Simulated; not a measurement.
Input:

```yaml
crystal:
  lattice:
    - [-0.04006, 2.42808, 2.42808]
    - [2.42808, -0.04006, 2.42808]
    - [2.38802, 2.38802, 0.00000]
  atoms:
    - { symbol: N, position: [0.00000, 0.00000, 0.00000] }
    - { symbol: Y, position: [0.50000, 0.50000, 0.50000] }
```

No spin polarisation.

A single point on YN with a change (tensor shear ε_xy = −1.65 %), its geometry relaxed with PBEsol.

Method: r2SCAN (PAW; 500 eV plane waves; no spin-orbit coupling). Γ-centred 12×12×12 mesh, Fermi–Dirac width 0.05 eV.

Task: What is the computed band gap?

Result: 0.45 eV.

Task: What is the computed gap character?

Result: Indirect, Γ → X.

Single points use the geometry relaxed with PBEsol. The cells carry an imposed strain or load. Stability against distortions was not tested. The cell was made from YN in the rock salt structure (space group Fm-3m, No. 225) by this change: tensor shear ε_xy = −1.65 %.
